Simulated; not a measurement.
# Effective masses and thermopower of SiC (I-4m2)

Here is the system:

```yaml
crystal:
  lattice:
    - [0.00000, 2.23350, 2.13825]
    - [2.23350, 0.00000, 2.13825]
    - [2.23350, 2.23350, 0.00000]
  atoms:
    - { symbol: Si, position: [0.00000, 0.00000, 0.00000] }
    - { symbol: C, position: [0.25000, 0.25000, 0.25000] }
```

Computed with PBE with spin-orbit coupling, rigid bands (plane waves, PAW). Condition of this run: biaxial stress in (001) of -10 GPa (compression positive) (the target of the relaxation). Geometry: cell and atoms relaxed with PBEsol, then loaded as said.

```json
{
 "band_gap": "0.96 eV",
 "electron conductivity mass (300 K, dilute)": "0.25 (x), 0.25 (y), 0.64 (z) mₑ",
 "hole conductivity mass (300 K, dilute)": "0.71 (x), 0.71 (y), 0.59 (z) mₑ",
 "effective density of states N_c (300 K)": "5.1e18 cm⁻³",
 "effective density of states N_v (300 K)": "1.3e19 cm⁻³",
 "density_of_states_mass_electrons": "0.34 mₑ",
 "density_of_states_mass_holes": "0.64 mₑ",
 "Seebeck coefficient, n-type 1e19 cm⁻³, 300 K": "-169 μV/K",
 "Seebeck coefficient, p-type 1e19 cm⁻³, 300 K": "274 μV/K"
}
```

Rigid bands; masses and Seebeck coefficients take one relaxation time τ for all states and one kind of carrier; polarons and phonon drag are left out. Geometry: cell and atoms relaxed with PBEsol.
